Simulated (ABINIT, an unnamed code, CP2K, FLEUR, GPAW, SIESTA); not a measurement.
C (R-3m, 4 atoms in the cell) computed with different codes at matched settings

Self-consistent single point.

```
C
1.0
    1.23319     0.71198     8.28262
   -1.23319     0.71198     8.28262
    0.00000    -1.42396     8.28262
C
4
Cartesian
  0.00000   0.00000  22.68186
  0.00000   0.00000   2.16599
  0.00000   0.00000   6.11637
  0.00000   0.00000  18.73148
```

Shared settings, as the unnamed code writes them: kpoints.mp_grid.grid = 8 8 8; scf.occupations.method = fermi_dirac; scf.occupations.width = 0.1 eV. Potentials and cutoffs stand in the table.

```tsv
code	model	pressure (GPa)	largest force (eV/Å)	cutoff
SIESTA	GGA PBEsol, numerical atomic orbitals DZP, PseudoDojo PBEsol standard norm-conserving potentials (rewritten from UPF to PSML)	6.90	0.003	grid 300 Ry
GPAW	PBEsol, GPAW PAW datasets PBEsol (made by gpaw-setup)	–	0.010	900 eV
CP2K	PBEsol, GPW, DZVP-MOLOPT-SR-GTH basis, GTH-PBE potentials (GTH_POTENTIALS)	0.28	0.007	grid 400 Ry
unnamed code	PBEsol, default PAW files made with PBE	-2.50	0.010	420 eV
ABINIT	PBEsol, norm-conserving pseudopotentials (PseudoDojo nc-sr-04 PBEsol standard)	-1.34	0.010	41 Ha
FLEUR	PBEsol, all-electron FLAPW (FLEUR), scalar-relativistic valence	–	0.010	Kmax 4.7 1/bohr
```

A dash marks a value that a program does not give, or that is left out as unsure.

The spread over the programs that give each value: pressure within 9.40 GPa; largest force within 0.007 eV/Å.

SIESTA and CP2K use small atom-centred bases, whose incompleteness enters pressures, forces and empty levels differently from a plane-wave cutoff. FLEUR treats all electrons, but the usual bases taken here (sphere radii, linearisation, local orbitals, empty states) were not tested for convergence, so the values are no reference for the others. The unnamed code's pressure is given at a fixed set of plane waves, as the other plane-wave codes print theirs; with its correction for the finite basis it is -2.05 GPa (the shift of 0.45 GPa shows how far the cutoff is from converged). The pressure of GPAW is left out: its cutoff lies under the one at which its stress was checked. In the pressure, SIESTA (by 8.82) and CP2K (by 2.20) lie more than 1 GPa from the median of the plane-wave programs.

This mesh misses zone-boundary points where a band edge of such crystals can lie, so no gaps are given.

The starting cell comes from a database of computed structures (which also holds hypothetical and non-ambient phases and stackings), without a prior relaxation at this level.

Left out of this page: Quantum ESPRESSO (held back from this collection).

Keys are those of the unnamed code.
